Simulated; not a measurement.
A bare Pt wire along [110], 7 atoms a period, relaxed period 2.629 Å, atoms relaxed at each strain.

```tsv
strain	energy (meV a period)	axial force (nN)
-0.015	+35.2	-2.98
+0.015	+29.8	+2.31
```

These are PBE (plane waves to 420 eV, PAW) values and carry that method's errors. Mesh 1×1×22. No spin polarisation, so a magnetic state wasn't tested. Periodic along z alone, with about 11 Å of vacuum beside it. An idealised model, cut from the bulk lattice. Only distortions within the start's symmetry and period were free. Values not marked SOC lack spin–orbit coupling. Buckling under compression is shut out by symmetry and the short period. Energies are free energies at a Fermi–Dirac width of 0.05 eV, from the unstrained cell.

Largest distance between nuclei across the axis 5.5 Å.

Question: Work out the axial stiffness dF/dε in two ways, and what it means for a modulus.

Answer: From the forces: (+2.31 − (-2.98))/0.030 = 176 nN. From the energies: (E₊ + E₋)/(ε² c) = 0.0650 eV/(0.015² × 2.629 Å) = 109.9 eV/Å = 176 nN. The two agree to within 1 %. A modulus needs an area, which is a convention at this size: a disc as wide as the nuclei (5.5 Å) gives 741 GPa, one 2.5 Å wider 350 GPa.
